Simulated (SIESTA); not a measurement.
SIESTA run on TaS2 (R3m, 6 atoms in the cell): self-consistent single point.

Computed with GGA PBEsol, numerical atomic orbitals DZP, PseudoDojo PBEsol standard norm-conserving potentials (rewritten from UPF to PSML) (SIESTA).

The change in words: lattice scaled by 0.98. Reference geometry:
```yaml
crystal:
  lattice:
    - [1.67991, 0.96990, 12.46710]
    - [-1.67991, 0.96990, 12.46710]
    - [0.00000, -1.93979, 12.46710]
  atoms:
    - { symbol: Ta, position: [0.08311, 0.08311, 0.08311] }
    - { symbol: Ta, position: [0.91711, 0.91711, 0.91711] }
    - { symbol: S, position: [0.37573, 0.37573, 0.37573] }
    - { symbol: S, position: [0.54250, 0.54250, 0.54250] }
    - { symbol: S, position: [0.79054, 0.79054, 0.79054] }
    - { symbol: S, position: [0.62501, 0.62501, 0.62501] }
```

Reference input (self-consistent single point, DFT, GGA PBEsol, numerical atomic orbitals DZP, PseudoDojo PBEsol standard norm-conserving potentials (rewritten from UPF to PSML)): XC.functional = GGA; XC.authors = PBEsol; potentials = PseudoDojo PBEsol standard; PAO.BasisSize = DZP; PAO.EnergyShift = 0.005 Ry; MeshCutoff = 350 Ry; kgrid.MonkhorstPack = 6 6 6; OccupationFunction = MP; OccupationMPOrder = 0; ElectronicTemperature = 272 meV; MaxSCFIterations = 150; SCF.Mixer.Method = Pulay. This run's input differs from it in these lines:

```diff
@@ -12,5 +12,5 @@
 %block LatticeVectors
-     3.174569814    1.832837809   23.559404568
-    -3.174569814    1.832837809   23.559404568
-     0.000000000   -3.665677508   23.559404568
+     3.111078796    1.796180902   23.088216477
+    -3.111078796    1.796180902   23.088216477
+     0.000000000   -3.592363694   23.088216477
 %endblock LatticeVectors
@@ -18,8 +18,8 @@
 %block AtomicCoordinatesAndAtomicSpecies
-    -0.000000000   -0.000000083    3.108422043  1
-    -0.000000000   -0.000000917   34.300994039  1
-     0.000000000   -0.000000376   14.052902653  2
-     0.000000000   -0.000000543   20.290317454  2
-    -0.000000000   -0.000000791   29.567111498  2
-     0.000000000   -0.000000625   23.376298717  2
+     0.000000000   -0.000000083    3.046253602  1
+     0.000000000   -0.000000917   33.614974158  1
+    -0.000000000   -0.000000376   13.771844600  2
+     0.000000000   -0.000000543   19.884511105  2
+    -0.000000000   -0.000000791   28.975769268  2
+     0.000000000   -0.000000625   22.908772743  2
 %endblock AtomicCoordinatesAndAtomicSpecies
```

Output, abridged:

```
        iscf     Eharris(eV)        E_KS(eV)     FreeEng(eV)     dDmax    Ef(eV) dHmax(eV)
   scf:    1    -4693.014615    -4731.539226    -4731.575849  1.550919 -3.587504 22.957485
   scf:    2    -4705.798165    -4730.972309    -4731.083403  0.445272 -3.927365 25.502382
   scf:    3    -4734.460710    -4741.282421    -4741.370685  0.309275 -4.046261 12.794498
   scf:    4    -4741.415236    -4744.236727    -4744.391591  0.212479 -4.526688  5.603643
   scf:    5    -4732.739984    -4742.000751    -4742.039048  0.244042 -4.469636 12.025524
   [... 10 lines left out ...]
   scf:   16    -4745.274379    -4745.274379    -4745.409772  0.000084 -4.630481  0.000903
   scf:   17    -4745.274380    -4745.274380    -4745.409772  0.000036 -4.630549  0.000271
   scf:   18    -4745.274379    -4745.274379    -4745.409772  0.000022 -4.630531  0.000252
   scf:   19    -4745.274381    -4745.274380    -4745.409772  0.000006 -4.630530  0.000185
SCF Convergence by DM+H criterion
max |DM_out - DM_in|         :     0.0000060740
max |H_out - H_in|      (eV) :     0.0001845841
SCF cycle converged after 19 iterations

Using DM_out to compute the final energy and forces

siesta: E_KS(eV) =            -4745.2744

siesta: E_KS - E_eggbox =     -4745.2744

siesta: Atomic forces (eV/Ang):
     1   -0.000000   -0.000000    0.022113
     2    0.000000    0.000003    0.023722
     3   -0.000000    0.000002   -1.096780
     4   -0.000000   -0.000002   -1.098851
     5    0.000000   -0.000002    1.065160
     6   -0.000000   -0.000001    1.084093
   Tot    0.000000   -0.000000   -0.000543
   Max    1.098851
   Res    0.512145    sqrt( Sum f_i^2 / 3N )
   Max    1.098851    constrained

   [... lines left out ...]
siesta: FreeEng =     -4745.409772
siesta: Cell volume =        114.711319 Ang**3
siesta:          57.90970724        -33.43518257  kBar
   [... lines left out ...]
   4  6.258   1.683   0.081   1.297   1.567   1.297   0.076  -0.043   0.076
   [... 5 lines left out ...]

mulliken: Qtot =       50.000

Mulliken Atomic Populations:
Atom #   charge [q] valence [e]  Species
     1     0.474034   12.525966  Ta
     2     0.433424   12.566576  Ta
     3    -0.213509    6.213509  S
     4    -0.257922    6.257922  S
     5    -0.207274    6.207274  S
     6    -0.228754    6.228754  S
 Total    -0.000000
```

The run converged in 19 iterations. Against the reference run the free energy rises by 10.5 meV/atom, the pressure goes from -2.54 to 5.79 GPa and the largest force goes from 0.087 to 1.099 eV/Å.

The starting cell comes from a database of computed structures (which also holds hypothetical and non-ambient phases and stackings), without a prior relaxation at this level. For this run, on top of that: lattice scaled by 0.98. Spin polarisation is off. Values carry the incompleteness of an atom-centred basis. With a pressure of about 6 GPa the cell is away from its equilibrium volume at this level. Forces in this geometry exceed 1 eV/Å.

Cost on one core of a shared machine: roughly 10 min.
